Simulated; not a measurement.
Surface energy of the (10-10) surface of hcp Zr in its 1x1 cell, outermost plane spacing 0.93 Å in the ideal cut, worked from total energies, which count from the potentials' own zero.

All values below come from PBE (plane waves to 420 eV, PAW).

Slab: 10 atoms, 12.1 Å thick at the start; k 12x7x1, smearing 0.1 eV, dipole-corrected; all atoms relaxed; symmetry of the start imposed; no spin, no spin-orbit, no U.

```json
[
 {"quantity": "slab, Zr10", "value": "-41834.8722 eV"},
 {"quantity": "bulk cell, Zr2, on the slab's in-plane mesh", "value": "-8367.6699 eV"},
 {"quantity": "area of one face", "value": "16.712 Å²"}
]
```

Question: What surface energy follows, as the mean over the slab's two faces?

Answer: the slab holds N = 5 bulk cells, so E(slab) − N·E(bulk) = 3.477 eV. Divided by 2A = 33.42 Å² this is 104.0 meV/Å², and with 1 eV/Å² = 16.02 J/m², γ = 1.67 J/m².
